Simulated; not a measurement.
Start of a relaxation of (BeTe)3/(CdS)6 zinc blende (111) superlattice on CdS (CdS held in this type, which need not be the stable form):

```
CELL_PARAMETERS angstrom
      4.19080     0.00000     0.00000
     -2.09540     3.62934     0.00000
      0.00000     0.00000    29.97285
ATOMIC_POSITIONS crystal
  Be 0.00000 0.00000 0.00000
  Te 0.00000 0.00000 0.07876
  Be 0.33333 0.66667 0.10501
  Te 0.33333 0.66667 0.18377
  Be 0.66667 0.33333 0.21002
  Te 0.66667 0.33333 0.28878
  Cd 0.00000 0.00000 0.31618
  S  0.00000 0.00000 0.40180
  Cd 0.33333 0.66667 0.43034
  S  0.33333 0.66667 0.51596
  Cd 0.66667 0.33333 0.54450
  S  0.66667 0.33333 0.63012
  Cd 0.00000 0.00000 0.65866
  S  0.00000 0.00000 0.74428
  Cd 0.33333 0.66667 0.77282
  S  0.33333 0.66667 0.85844
  Cd 0.66667 0.33333 0.88698
  S  0.66667 0.33333 0.97260
```

These are PBE (plane waves to 420 eV, PAW) values and carry that method's errors. Spin–orbit coupling is left out. Its k-point mesh 9×9×1, Fermi–Dirac width 0.01 eV.

Held fixed: cell quantities a, b, angles; free forces relaxed under 0.02 eV/Å.

Question: What does it relax into, and how much energy is released?

Answer: The energy falls by 0.768 eV, and the end has space group P3m1, which the start had and the run cannot lower.

```
CELL_PARAMETERS angstrom
      4.19080     0.00000     0.00000
     -2.09540     3.62934     0.00000
      0.00000     0.00000    30.35611
ATOMIC_POSITIONS crystal
  Be 0.00000 0.00000 0.99046
  Te 0.00000 0.00000 0.07056
  Be 0.33333 0.66667 0.09547
  Te 0.33333 0.66667 0.17633
  Be 0.66667 0.33333 0.20125
  Te 0.66667 0.33333 0.28148
  Cd 0.00000 0.00000 0.32528
  S  0.00000 0.00000 0.40863
  Cd 0.33333 0.66667 0.43721
  S  0.33333 0.66667 0.52139
  Cd 0.66667 0.33333 0.55002
  S  0.66667 0.33333 0.63419
  Cd 0.00000 0.00000 0.66278
  S  0.00000 0.00000 0.74697
  Cd 0.33333 0.66667 0.77554
  S  0.33333 0.66667 0.85975
  Cd 0.66667 0.33333 0.88852
  S  0.66667 0.33333 0.97323
```
